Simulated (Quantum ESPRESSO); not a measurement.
## Quantum ESPRESSO run on ZrO2 (P2_1/c, 12 atoms in the cell): self-consistent single point

Computed with revPBE, PseudoDojo standard norm-conserving (PBE) pseudopotentials (plane waves; Quantum ESPRESSO).

This input was run:

```fortran
&CONTROL
 calculation = 'scf'
 prefix = 'scf'
 outdir = './out'
 pseudo_dir = './'
 verbosity = 'high'
 tprnfor = .true.
 tstress = .true.
/
&SYSTEM
 ibrav = -12
 celldm(1) = 9.9285775951
 celldm(2) = 1.014381105970
 celldm(3) = 1.034092156790
 celldm(5) = -0.163961382821
 nat = 12
 ntyp = 2
 ecutwfc = 85
 occupations = 'smearing'
 smearing = 'fermi-dirac'
 degauss = 0.0036749
 input_dft = 'revpbe'
/
&ELECTRONS
 conv_thr = 1.0d-9
/
ATOMIC_SPECIES
Zr    91.2240  Zr.upf
O     15.9990  O.upf
ATOMIC_POSITIONS {angstrom}
Zr    3.0981480679    5.1048950998    4.2362033376
Zr    1.2650109321    0.2246399002    1.1233656624
Zr    0.8196019321    2.4401275997    3.8031501624
Zr    3.5435570679    2.8894074003    1.5564188376
O    -0.3880712048    0.8862483751    4.5225651093
O     4.7512302048    4.4432866248    0.8370038907
O     4.3058212048    3.5510158752    3.5167883907
O     0.0573377952    1.7785191249    1.8427806093
O     2.8743016287    1.3719288997    0.1146947766
O     1.4888573713    3.9576061003    5.2448742234
O     1.9342663713    4.0366963997    2.5650897234
O     2.4288926287    1.2928386003    2.7944792766
K_POINTS {automatic}
3 3 3  0 0 0
```

The program printed (abridged):

```
     G-vector sticks info
     --------------------
     sticks:   dense  smooth     PW     G-vecs:    dense   smooth      PW
     Sum        2713    2713    737               107195   107195   15117

     bravais-lattice index     =          -12
     lattice parameter (alat)  =       9.9286  a.u.
     unit-cell volume          =    1012.7540 (a.u.)^3
     number of atoms/cell      =           12
     number of atomic types    =            2
     number of electrons       =        96.00
     number of Kohn-Sham states=           58
     kinetic-energy cutoff     =      85.0000  Ry
     charge density cutoff     =     340.0000  Ry
     scf convergence threshold =      1.0E-09
     mixing beta               =       0.7000
     number of iterations used =            8  plain     mixing
     Exchange-correlation= REVPBE
                           (   1   4   4   4   0   0   0)

     crystal axes: (cart. coord. in units of alat)
               a(1) = (   1.000000   0.000000   0.000000 )
               a(2) = (   0.000000   1.014381   0.000000 )
               a(3) = (  -0.169551   0.000000   1.020098 )

     reciprocal axes: (cart. coord. in units 2 pi/alat)
               b(1) = (  1.000000 -0.000000  0.166211 )
               b(2) = (  0.000000  0.985823 -0.000000 )
               b(3) = (  0.000000  0.000000  0.980298 )

     ./Zr.upf
     Pseudo is Norm-conserving + core correction, Zval = 12.0
     Using radial grid of 1622 points,  6 beta functions with:

     ./O.upf
     Pseudo is Norm-conserving + core correction, Zval =  6.0
     Using radial grid of  936 points,  5 beta functions with:

     atomic species   valence    mass     pseudopotential
     Zr               12.00    91.22400     Zr( 1.00)
     O                 6.00    15.99900     O ( 1.00)

      4 Sym. Ops., with inversion, found ( 2 have fractional translation)

     point group C_2h (2/m)
     there are  4 classes
   Cartesian axes

   [... lines left out ...]
        11        O      tau(  11) = (  0.4493000  0.7574200  0.4786000  )
        12        O      tau(  12) = (  0.5507000  0.2425800  0.5214000  )

     number of k points=    10  Fermi-Dirac smearing, width (Ry)=  0.0037
                       cart. coord. in units 2pi/alat
        k(    1) = (   0.0000000   0.0000000   0.0000000), wk =   0.0740741
        k(    2) = (   0.0000000   0.0000000   0.3267661), wk =   0.1481481
        k(    3) = (   0.0000000   0.3286076   0.0000000), wk =   0.1481481
        k(    4) = (   0.0000000   0.3286076   0.3267661), wk =   0.2962963
        k(    5) = (   0.3333333   0.0000000   0.0554036), wk =   0.1481481
        k(    6) = (   0.3333333   0.0000000   0.3821697), wk =   0.1481481
        k(    7) = (   0.3333333   0.0000000  -0.2713626), wk =   0.1481481
        k(    8) = (   0.3333333   0.3286076   0.0554036), wk =   0.2962963
        k(    9) = (   0.3333333   0.3286076   0.3821697), wk =   0.2962963
        k(   10) = (   0.3333333   0.3286076  -0.2713626), wk =   0.2962963

     Dense  grid:   107195 G-vectors     FFT dimensions: (  60,  60,  64)

     Initial potential from superposition of free atoms

     starting charge      95.9905, renormalised to      96.0000
     Self-consistent Calculation

     iteration #  1     ecut=    85.00 Ry     beta= 0.70
     Davidson diagonalization with overlap

---- Real-time Memory Report at c_bands before calling an iterative solver
           260 MiB given to the printing process from OS
           215 MiB allocation reported by mallinfo(arena+hblkhd)
------------------
     ethr =  1.00E-02,  avg # of iterations =  2.0

     total energy              =    -669.14494981 Ry
     estimated scf accuracy    <       4.79478995 Ry

     iteration #  2     ecut=    85.00 Ry     beta= 0.70
     Davidson diagonalization with overlap

---- Real-time Memory Report at c_bands before calling an iterative solver
           296 MiB given to the printing process from OS
           252 MiB allocation reported by mallinfo(arena+hblkhd)
------------------
     ethr =  4.99E-03,  avg # of iterations =  4.7

     total energy              =    -668.07405148 Ry
     estimated scf accuracy    <      16.19874719 Ry

     iteration #  3     ecut=    85.00 Ry     beta= 0.70
   [... lines left out ...]
------------------
     ethr =  4.99E-03,  avg # of iterations =  3.2

     total energy              =    -671.51618616 Ry
     estimated scf accuracy    <       0.40571144 Ry

   [... 8 blocks of this kind left out ...]

     iteration # 12     ecut=    85.00 Ry     beta= 0.70
     Davidson diagonalization with overlap

---- Real-time Memory Report at c_bands before calling an iterative solver
           326 MiB given to the printing process from OS
           298 MiB allocation reported by mallinfo(arena+hblkhd)
------------------
     ethr =  6.11E-10,  avg # of iterations =  1.4

     total energy              =    -671.56396424 Ry
     estimated scf accuracy    <       0.00000009 Ry

     iteration # 13     ecut=    85.00 Ry     beta= 0.70
     Davidson diagonalization with overlap

---- Real-time Memory Report at c_bands before calling an iterative solver
           326 MiB given to the printing process from OS
           298 MiB allocation reported by mallinfo(arena+hblkhd)
------------------
     ethr =  8.95E-11,  avg # of iterations =  3.8
     End of self-consistent calculation

          k = 0.0000 0.0000 0.0000 ( 13401 PWs)   bands (ev):

   -38.2132 -38.1693 -38.1639 -38.1631 -16.6222 -16.5770 -16.5699 -16.3380
   -16.2594 -16.2205 -16.1805 -16.1513 -16.1170 -16.1130 -16.0624 -16.0048
    -7.5735  -6.6569  -6.5004  -6.4797  -5.9866  -5.9743  -5.8250  -5.7379
     5.0663   5.1073   5.4938   5.6066   5.6154   5.9710   6.6236   6.7912
     7.0732   7.2458   7.3089   7.4215   7.9083   8.0149   8.0517   8.0845
     8.2121   8.6295   8.6540   8.9304   9.1633   9.2162   9.5109   9.7549
    13.6156  13.8838  14.1709  14.3939  14.4322  14.8101  14.9428  15.1877
    15.1897  15.6404

     occupation numbers
     1.0000   1.0000   1.0000   1.0000   1.0000   1.0000   1.0000   1.0000
     1.0000   1.0000   1.0000   1.0000   1.0000   1.0000   1.0000   1.0000
     1.0000   1.0000   1.0000   1.0000   1.0000   1.0000   1.0000   1.0000
     1.0000   1.0000   1.0000   1.0000   1.0000   1.0000   1.0000   1.0000
     1.0000   1.0000   1.0000   1.0000   1.0000   1.0000   1.0000   1.0000
     1.0000   1.0000   1.0000   1.0000   1.0000   1.0000   1.0000   1.0000
     0.0000   0.0000   0.0000   0.0000   0.0000   0.0000   0.0000   0.0000
     0.0000   0.0000

          k = 0.0000 0.0000 0.3268 ( 13425 PWs)   bands (ev):

   -38.2019 -38.1794 -38.1643 -38.1641 -16.5470 -16.5094 -16.4663 -16.3942
   -16.3643 -16.2211 -16.1722 -16.1659 -16.1314 -16.1051 -16.0930 -16.0786
    -7.2391  -6.6154  -6.5646  -6.4805  -6.0680  -6.0012  -5.9622  -5.8228
     5.3016   5.5547   5.6196   5.8147   6.2110   6.3027   6.3543   6.6075
     6.6748   7.1920   7.2837   7.3889   7.5646   7.6896   7.8928   8.0789
     8.3052   8.4157   8.5373   8.7775   9.0780   9.2038   9.2471   9.4374
    13.6968  13.8873  13.9369  14.1809  14.8191  14.8239  15.2225  15.2597
    15.3392  15.3932

     occupation numbers
     1.0000   1.0000   1.0000   1.0000   1.0000   1.0000   1.0000   1.0000
     1.0000   1.0000   1.0000   1.0000   1.0000   1.0000   1.0000   1.0000
     1.0000   1.0000   1.0000   1.0000   1.0000   1.0000   1.0000   1.0000
     1.0000   1.0000   1.0000   1.0000   1.0000   1.0000   1.0000   1.0000
   [... lines left out ...]
     the Fermi energy is    11.0494 ev
!    total energy              =    -671.56396427 Ry
   [... lines left out ...]

     convergence has been achieved in  13 iterations

     Forces acting on atoms (cartesian axes, Ry/au):

     atom    1 type  1   force =     0.01019700   -0.00539410    0.00421337
     atom    2 type  1   force =    -0.01019700    0.00539410   -0.00421337
     atom    3 type  1   force =    -0.01019700   -0.00539410   -0.00421337
     atom    4 type  1   force =     0.01019700    0.00539410    0.00421337
     atom    5 type  2   force =     0.00074327    0.00072850    0.00360143
     atom    6 type  2   force =    -0.00074327   -0.00072850   -0.00360143
     atom    7 type  2   force =    -0.00074327    0.00072850   -0.00360143
     atom    8 type  2   force =     0.00074327   -0.00072850    0.00360143
     atom    9 type  2   force =    -0.00664536    0.00132498    0.00317662
     atom   10 type  2   force =     0.00664536   -0.00132498   -0.00317662
     atom   11 type  2   force =     0.00664536    0.00132498   -0.00317662
     atom   12 type  2   force =    -0.00664536   -0.00132498    0.00317662

     Total force =     0.029725     Total SCF correction =     0.000018

          total   stress  (Ry/bohr**3)                   (kbar)     P=      -65.21
  -0.00045939   0.00000000  -0.00004689          -67.58        0.00       -6.90
   0.00000000  -0.00046479   0.00000000            0.00      -68.37        0.00
  -0.00004689   0.00000000  -0.00040562           -6.90        0.00      -59.67

   JOB DONE.
```

The run converged in 13 iterations.

The starting cell comes from a database of computed structures (which also holds hypothetical and non-ambient phases and stackings), without a prior relaxation at this level. Its lattice was rescaled by a random factor within 2.5 % of one. With a pressure of about -7 GPa the cell is away from its equilibrium volume at this level.

Cost on one core of a shared machine: roughly 2 min.
